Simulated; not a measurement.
The reference is ZnO in the wurtzite structure (space group P6_3mc, No. 186; a = 3.2352 Å, c = 5.2114 Å).

Level of theory: r2SCAN, PAW, cutoff 500 eV, no spin-orbit coupling.

For the base:

```
Item                                Value
----------------------------  -----------
Gap between the host's bands      1.24 eV
Gap character                 direct at Γ
```

One thing is altered: 0.472 holes added to each cell, a density of 1.0×10^22 cm⁻³, with a uniform compensating background at fixed cell and a 300 K Fermi–Dirac width.

Q: Estimate the effect on the Fermi level from band edge.

A: The Fermi level relative to the doped band's edge (positive inside the band; to 0.05 eV) comes out as +0.40 eV.

Q: Predict the new gap between the host's bands.

A: The gap between the host's bands rises by 0.39 eV, from 1.24 eV to 1.63 eV.

Q: Predict the new gap character.

A: The gap character remains direct at Γ.

Charged cell with a jellium background: band edges are those of the host's band count, energies are not comparable with the neutral cell, and many-body gap narrowing is missing. Gaps are Kohn–Sham eigenvalue differences; semilocal functionals usually give less than the measured gap. Whether these cells are dynamically stable was not tested.
